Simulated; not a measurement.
# Effect of electrons 3.0×10^21 cm⁻³ on Ag3SI

Start from Ag3SI in the anti-perovskite structure (space group Pm-3m, No. 221; a = 4.8687 Å).

Modification: 0.346 electrons added to each cell, a density of 3.0×10^21 cm⁻³, with a uniform compensating background at fixed cell and a 300 K Fermi–Dirac width.

All numbers come from PBEsol (PAW; 420 eV plane waves; spin-orbit coupling left out). Γ-centred 10×10×10 mesh, Fermi–Dirac width 0.0259 eV.

```json
[
 {"quantity": "gap between the host's bands", "base": "0.71 eV", "changed": "0.72 eV", "shift": "+0.001 eV"},
 {"quantity": "gap character", "base": "indirect, M → Γ", "changed": "indirect, M → Γ", "shift": "–"},
 {"quantity": "valley order (the lowest conduction-band minima on the path, energy above the VBM, named in the base's zone)", "base": "Γ 0.71 eV; M along ⟨110⟩ 0.88 eV", "changed": "Γ 0.72 eV; M along ⟨110⟩ 0.86 eV", "shift": "–"},
 {"quantity": "Fermi level relative to the doped band's edge (positive inside the band; to 0.05 eV)", "base": "–", "changed": "+1.00 eV", "shift": "–"}
]
```

Final structure:

```
CELL_PARAMETERS angstrom
      4.86867     0.00000     0.00000
      0.00000     4.86867     0.00000
      0.00000     0.00000     4.86867
ATOMIC_POSITIONS crystal
  Ag 0.50000 0.50000 0.00000
  Ag 0.00000 0.50000 0.50000
  Ag 0.50000 0.00000 0.50000
  S  0.50000 0.50000 0.50000
  I  0.00000 0.00000 0.00000
```
Cell charge -0.346221.

Charged cell with a jellium background: band edges are those of the host's band count, energies are not comparable with the neutral cell, and many-body gap narrowing is missing. With I present, leaving out spin-orbit coupling can change the band edges. Stability against distortions was not tested.
